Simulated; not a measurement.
Take an 8-atom supercell of SnTe in the rock salt structure (space group Fm-3m, No. 225; a = 6.289 Å) at its relaxed geometry as the base.

Level of theory: PBEsol, PAW, 420 eV (scalar-relativistic without spin-orbit coupling), earlier PAW set.

For the base:

| Quantity | Value |
|---|---|
| Pressure | 0.0 GPa |

One thing is altered: a neutral Sn vacancy, atoms relaxed at fixed cell, starting from a slightly rattled geometry.

Question: Estimate the effect on the largest displacement of a host atom from its site in the perfect cell and on the pressure.

Answer: The largest displacement of a host atom from its site in the perfect cell amounts to 0.82 Å; two Te atoms next to the vacancy pair up at 2.90 Å; the pressure goes from zero to -1.4 GPa.

The cell is small, so the values are those of an ordered compound at a high defect concentration; dilute-limit values will differ. Seeded moments were not kept for Sn vacancy. The defect cell is spin-polarised and ends with 0.0 μB.
